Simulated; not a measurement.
```
CELL_PARAMETERS angstrom
      3.12063     0.00000     0.00000
     -1.56031     2.70254     0.00000
      0.00000     0.00000    10.11256
ATOMIC_POSITIONS crystal
  Al 0.00000 0.00000 0.99983
  N  0.00000 0.00000 0.18820
  Al 0.66667 0.33333 0.24876
  N  0.66667 0.33333 0.43821
  Al 0.33333 0.66667 0.49983
  N  0.33333 0.66667 0.68820
  Al 0.66667 0.33333 0.74876
  N  0.66667 0.33333 0.93821
```

All values below come from PBE (plane waves to 420 eV, PAW). No spin–orbit coupling; PBE gaps are too small against experiment. Its k-point mesh 9×9×3, Fermi–Dirac width 0.01 eV.

### Question
Which polytype is this, and how does it compare with the cubic form?

### Answer
AlN 4H (hchc), stacking ACBC, hexagonality 50 %, space group P6_3mc (a stacking that need not occur in nature); -10.2 meV/atom against 3C, layer spacing over a = 0.8101 (ideal 0.8165), PBE gap 4.00 eV.
